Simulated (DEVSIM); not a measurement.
Structure: TiN/SiO2/p-Si capacitor, at 300 K.

Layer 1 from the left is SiO2, thickness (nm) 8.30. Layer 2 from the left is Si, thickness (nm) 14000, Na (cm⁻³) 1.7e15.

Metal gate on the left, work function 4.7 eV. Fixed charge at the semiconductor interface -7.2e10 cm⁻² (in units of +e); no interface traps.

The device is made up for the run: typed textbook-type constants, with dimensions and the other settings drawn at random. Values at 300 K.

SiO2: gap (eV) 9, affinity (eV) 0.9, permittivity 3.9. Si: gap (eV) 1.124, affinity (eV) 4.05, permittivity 11.7, Nc (cm⁻³) 2.86e19, Nv (cm⁻³) 3.1e19.

DEVSIM, 1D Poisson equation in equilibrium, Boltzmann statistics, complete ionisation; no quantum confinement or tunnelling. Metal contacts follow the ideal Schottky-Mott rule: no Fermi-level pinning, no interface dipoles.

**Question.** What does the simulation give for the minimum of the low-frequency capacitance, the threshold voltage (band bending 2φF)?

**Answer.** minimum of the low-frequency capacitance 0.0169 μF/cm²; threshold voltage (band bending 2φF) 0.47 V.
